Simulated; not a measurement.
The parent structure is ZnS in the wurtzite structure (space group P6_3mc, No. 186; a = 3.845 Å, c = 6.305 Å). Axes: x lies along a and z along c of the hexagonal cell.

Method: DFT with PBE, PAW potentials and a 420 eV plane-wave cutoff, no SOC.

It is then changed as follows: uniaxial strain ε_xx = +3.00 %, all other strain components held at zero; the atoms relax in the strained cell.

Problem. Predict the stress tensor and what it implies for the stiffness.

Solution. Stress of the strained cell less that of the base (GPa, compression positive):
```
  -3.23    0.00    0.00
   0.00   -1.41    0.00
   0.00    0.00   -1.07
```

Then −Δσ_ii/ε with ε = 0.0300 gives secant stiffness values (nonlinear terms included at this strain): C11 ≈ 108 GPa, C12 ≈ 47 GPa and C13 ≈ 36 GPa.

As a check, the harmonic strain energy −½ V₀ Δσ:ε is 6.1 meV/atom; the computed energy rise is 6.3 meV/atom.

No phonon test of stability was made.
